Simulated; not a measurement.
Data:

```yaml
crystal:
  lattice:
    - [2.50493, 0.00000, 0.00000]
    - [-1.25247, 2.16934, 0.00000]
    - [0.00000, 0.00000, 6.83949]
  atoms:
    - { symbol: C, position: [0.00000, 0.00000, 0.25000] }
    - { symbol: C, position: [0.00000, 0.00000, 0.75000] }
    - { symbol: C, position: [0.33333, 0.66667, 0.25000] }
    - { symbol: C, position: [0.66667, 0.33333, 0.75000] }
```

No spin polarisation.

Computed with PBE-D3(BJ) (PAW; 420 eV plane waves; no SOC). Settings: 15×15×5 k-points, 0.05 eV Fermi–Dirac smearing.

**Question.** Predict the band gap.

**Answer.** Zero.

**Question.** What pressure does the calculation give?

**Answer.** -12.8 GPa.

This is AB-stacked graphite, stretched by 1.6% along every axis from its relaxed cell and held there; the negative pressure means tension. The zero gap is expected, since graphite is a semimetal.
